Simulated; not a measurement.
A structure of SnSe2 on SnSe2 (SnSe2 octahedral (1T); facing atoms over hollows or bridges) off equilibrium:

```xyz
6
Lattice="3.8239 0.0000 0.0000 -1.9119 3.3116 0.0000 0.0000 0.0000 27.6600" Properties=species:S:1:pos:R:3 pbc="T T T"
Se     1.9119     1.1039     9.0000
Sn     0.0000     0.0000    10.5900
Se     0.0000     2.2077    12.1800
Se    -0.3187     1.6558    15.4800
Sn     1.5933     0.5519    17.0700
Se     1.5933     2.7597    18.6600
```

Method: PBE+D3(BJ) (plane waves to 420 eV, PAW). Scalar-relativistic, without spin–orbit coupling. Its k-point mesh 9×9×1, Fermi–Dirac width 0.01 eV. A dipole correction is on.

What forces act on the atoms (eV/Å, in the order given)?


| atom | Fx | Fy | Fz |
|---|---|---|---|
| Se1 | 0.001 | 0.008 | -0.124 |
| Sn2 | -0.014 | -0.015 | -0.044 |
| Se3 | 0.056 | 0.072 | 0.006 |
| Se4 | -0.056 | -0.072 | -0.006 |
| Sn5 | 0.014 | 0.015 | 0.042 |
| Se6 | -0.001 | -0.008 | 0.125 |
